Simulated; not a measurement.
```yaml
crystal:
  lattice:
    - [4.06203, -0.00001, 0.08113]
    - [-0.00053, 4.06279, 0.02206]
    - [-0.75767, -0.51683, 29.45732]
  atoms:
    - { symbol: As, position: [0.12966, 0.65895, 0.14950] }
    - { symbol: As, position: [0.62586, 0.15063, 0.05133] }
    - { symbol: As, position: [0.13652, 0.67193, 0.34410] }
    - { symbol: As, position: [0.63309, 0.16670, 0.24667] }
    - { symbol: As, position: [0.14193, 0.45741, 0.53010] }
    - { symbol: As, position: [0.64013, 0.19664, 0.44182] }
    - { symbol: Ga, position: [0.13120, 0.16317, 0.19755] }
    - { symbol: Ga, position: [0.62777, 0.65476, 0.09922] }
    - { symbol: Ga, position: [0.13817, 0.17552, 0.39255] }
    - { symbol: Ga, position: [0.63459, 0.67096, 0.29504] }
    - { symbol: Ga, position: [0.64038, 0.71238, 0.49164] }
    - { symbol: Ba, position: [0.14453, 0.12025, 0.66968] }
    - { symbol: Ti, position: [0.64483, 0.59310, 0.60272] }
    - { symbol: O, position: [0.64983, 0.63896, 0.66386] }
    - { symbol: O, position: [0.64511, 0.15382, 0.59975] }
    - { symbol: O, position: [0.14513, 0.63651, 0.59328] }
    - { symbol: Ba, position: [0.13706, 0.13079, 0.81031] }
    - { symbol: Ti, position: [0.62611, 0.60894, 0.74180] }
    - { symbol: O, position: [0.65102, 0.63527, 0.80329] }
    - { symbol: O, position: [0.65521, 0.14785, 0.73560] }
    - { symbol: O, position: [0.16364, 0.63755, 0.73512] }
    - { symbol: Ba, position: [0.12787, 0.16097, 0.95077] }
    - { symbol: Ti, position: [0.62476, 0.65857, 0.88222] }
    - { symbol: O, position: [0.65358, 0.64249, 0.94266] }
    - { symbol: O, position: [0.65165, 0.12725, 0.87630] }
    - { symbol: O, position: [0.15819, 0.63251, 0.87659] }
```

The first 11 atoms are the substrate (GaAs-zb), the rest the film (BaTiO3-t).

Methods: PBE (plane waves to 420 eV, PAW); HSE06 (plane waves to 420 eV, PAW). Geometries and values that name no level are of the first. No spin–orbit coupling; PBE gaps are too small against experiment. Its k-point mesh 6×6×1, Fermi–Dirac width 0.05 eV. HSE06 ran on meshes of its own (6×6×6, 4×4×4); its edges and gaps are taken over the mesh and over extra points off it, mostly where PBE has its edges.

Question: Describe the bonding at the interfaces and give the band alignment.

Answer: A periodic stack without vacuum, tetragonal BaTiO3 (0 0 1) on zinc-blende GaAs (0 0 1) (film strained to the substrate, started from cuts of the bulks and a machine-learned relaxation; metallic at this level, with no gap by band count; slabs As6Ga5 and Ba3Ti3O9, which can lie off the formulas): substrate slab As6Ga5, film Ba3Ti3O9, surface cells [[1, 0], [1, 1]] and [[0, 1], [-1, 0]], film strained by +1.9 and +1.9 %, outermost planes As/As and OTi/BaO as cut, which need not be the usual terminations and can put a slab off its formula.
```
Property                                                                                                                                                                                  Value
-----------------------------------------------------------------------------------------------------------------------------  ----------------------------------------------------------------
interface area                                                                                                                                                                          16.5 Å²
period                                                                                                                                                                                  29.47 Å
heights between the nearest atoms of the two slabs at the two interfaces                                                                                                        1.86 and 2.96 Å
As–Ba contacts across the interfaces within 1.22 times the sum of covalent radii                                                                                                 2, mean 3.59 Å
As–Ti contacts across the interfaces within 1.22 times the sum of covalent radii                                                                                                 2, mean 3.00 Å
As–O contacts across the interfaces within 1.22 times the sum of covalent radii                                                                                                  1, mean 1.99 Å
Ga–Ti contacts across the interfaces within 1.22 times the sum of covalent radii                                                                                                 1, mean 3.32 Å
PBE gap of the stack on the mesh, by band count                                                                                none or nearly none, so that the stack is metallic at this level
two interfaces                                                                                                                                           unlike, so that offsets are their mean
valence offset, film less substrate (PBE, at the middle of a substrate layer that carries a field)                                                                                     -1.76 eV
conduction offset (PBE, at the middle of a substrate layer that carries a field)                                                                                                       -0.13 eV
valence offset, film less substrate (HSE06 edges on the PBE line-up, at the middle of a substrate layer that carries a field)                                                          -2.37 eV
conduction offset (HSE06 edges on the PBE line-up, at the middle of a substrate layer that carries a field)                                                                            -0.18 eV
spin-polarised check at this geometry                                                                                                                                   falls back to no moment
slope of the mean potential energy in the substrate                                                                                                                              -4.4 MV/cm × e
```
